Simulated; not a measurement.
Starting structure for Ru on the 1x1 (111) surface of fcc Pd, one in a 2x2 cell, started at the site 'bridge Pd-Pd (span 2.8 Å)'.

```xyz
17
Lattice="5.5772 0.0000 0.0000 -2.7886 4.8300 0.0000 0.0000 0.0000 26.0000" Properties=species:S:1:pos:R:3 pbc="T T T"
Pd     0.0000     1.6100     9.5922
Pd    -1.3943     4.0250     9.5922
Pd     2.7886     1.6100     9.5922
Pd     1.3943     4.0250     9.5922
Pd     1.3943     0.8050    11.8697
Pd     0.0000     3.2200    11.8697
Pd     4.1829     0.8050    11.8697
Pd     2.7886     3.2200    11.8697
Pd     0.0000     0.0000    14.1303
Pd    -1.3943     2.4150    14.1303
Pd     2.7886     0.0000    14.1303
Pd     1.3943     2.4150    14.1303
Pd     0.0000     1.6100    16.4078
Pd    -1.3943     4.0250    16.4078
Pd     2.7886     1.6100    16.4078
Pd     1.3943     4.0250    16.4078
Ru     0.6972     0.4025    18.9879
```

These are PBE (plane waves to 420 eV, PAW) values and carry that method's errors.

Model: 17-atom slab, 6.8 Å thick at the start under the adsorbate (thin: gaps and levels are the slab's own), 6x6x1 mesh, Fermi-Dirac 0.1 eV, dipole correction, 8 atoms held, the rest relaxed; start symmetry kept, larger cells not searched; spin-polarised, no spin-orbit, no U, no dispersion correction. Held atoms (counted from 1): 1, 2, 3, 4, 5, 6, 7, 8.

**Question.** Which atoms move most when this structure relaxes, how far, and what energy is gained?

**Answer.** the energy falls by 1.47 eV. The run ends with a moment of 5.6 μB a cell. At the end it is bonded to 3 Pd. In PBE it is, or lies within 0.03 eV of, the lowest of the starts that converged. Moves over a fifth of the largest (Å, atoms counted from 1):

```csv
atom,Δx,Δy,Δz
Ru17,-0.68,-0.39,-0.71
```

Path of the relaxation:

```tsv
step	E − E_final (eV)	largest force component (eV/Å)
1	1.471	2.476
2	0.871	2.367
4	0.208	0.401
5	0.108	0.120
6	0.077	0.135
7	0.039	0.161
9	0.000	0.017
10	0.000	0.017
```
